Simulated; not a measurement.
Effect of electrons 3.0×10^21 cm⁻³ on KNbO3

The parent structure is KNbO3 (space group P4mm, No. 99; a = 3.9927 Å, c = 4.2227 Å).

One thing is altered: 0.202 electrons added to each cell, a density of 3.0×10^21 cm⁻³, with a uniform compensating background at fixed cell and a 300 K Fermi–Dirac width.

Method: plane-wave PAW DFT at the PBE level (unnamed code 420 eV), no spin-orbit coupling. Settings: 12×12×11 k-points, 0.0259 eV Fermi–Dirac smearing.

```json
[
 {"quantity": "gap between the host's bands", "base": "1.60 eV", "changed": "1.76 eV", "shift": "+0.16 eV"},
 {"quantity": "gap character", "base": "indirect, A → Γ", "changed": "indirect, A → Γ", "shift": "–"},
 {"quantity": "largest internal atomic displacement", "base": "–", "changed": "0.010 Å", "shift": "–"},
 {"quantity": "Fermi level relative to the doped band's edge (positive inside the band; to 0.05 eV)", "base": "–", "changed": "+0.80 eV", "shift": "–"}
]
```

Carriers are added with a uniform compensating background; total energy and stress of such cells depend on the potential's zero and are not compared; many-body gap narrowing is missing at this level. No phonon test of stability was made. This is not the structure that KNbO3 has at room temperature and ambient pressure.
